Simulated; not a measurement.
A stack in vacuum: PtTe2 (1×1) on InS (1×1), started at antiparallel, shifted by (1/3,2/3) (PtTe2 octahedral (1T); facing Te atop S, which symmetry holds and which is mostly a maximum against sliding; InS a predicted or substrate-bound sheet, here free; layers strained to one cell).

Calculation: PBE+D3(BJ) (plane waves to 420 eV, PAW). Scalar-relativistic, without spin–orbit coupling; with elements this heavy it can move edges by tenths of an eV. Its k-point mesh 12×12×1, Fermi–Dirac width 0.05 eV. A dipole correction is on.

Q: Predict its spacing, binding and vacuum-level step, and the band gaps of the stack and of its two layers.

A: 
- gap between facing atomic planes = 3.75 Å
- step of the vacuum level across the stack (top less bottom) = -0.21 eV
- in-plane strain of PtTe2 against the same sheet relaxed alone = -2.5 %
- interaction energy of the frozen layers = -14.8 meV/Å²
- interaction energy without the D3 term at this geometry = +2.5 meV/Å²
- band gap of the stack on this k-point mesh = 0.12 eV
- band gaps of the layers alone, frozen as in the stack, on the same mesh = 1.86 eV (InS) and 0.32 eV (PtTe2), so at this level this is a contact of two semiconductors; spin–orbit coupling could narrow or close the small gaps of PtTe2 and of the stack
